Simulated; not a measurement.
Wurtzite ZnTe (metastable phase), treated with rVV10 (PAW).

Settings: plane-wave cutoff 520 eV, 12×12×6 k mesh (along the axes of the cell as run), Fermi–Dirac smearing 0.01 eV, scalar-relativistic PAW data made under PBE.

Energies at three volumes about the minimum:

```csv
V (Å³/atom),E − E_lowest (meV/atom)
29.113,1.70
29.707,0.00
30.301,1.56
```

Task: Fit a parabola by hand: where is the minimum, and what is the bulk modulus?

Result: Slopes: (0.00 − 1.70)/(29.707 − 29.113) = -2.862 and (1.56 − 0.00)/(30.301 − 29.707) = 2.626 meV/Å³. Curvature E″ = 2 × (2.626 − (-2.862))/(30.301 − 29.113) = 9.239 meV/Å⁶. From the middle of the first interval, the slope vanishes at V0 = 29.4100 − (-2.862)/9.239 = 29.720 Å³/atom. B = V0 E″ = 29.720 × 9.239 meV/Å³ × 0.1602 GPa per meV/Å³ = 44.0 GPa. The full Birch–Murnaghan fit to all volumes gives V0 = 29.708 Å³/atom and B0 = 44.0 GPa.

Shape and atoms are relaxed at each volume.

Note: the volume lies 8 % above that of the published cell; the bulk modulus comes from volumes at which shape and atoms were relaxed.

The program is a first-principles code.
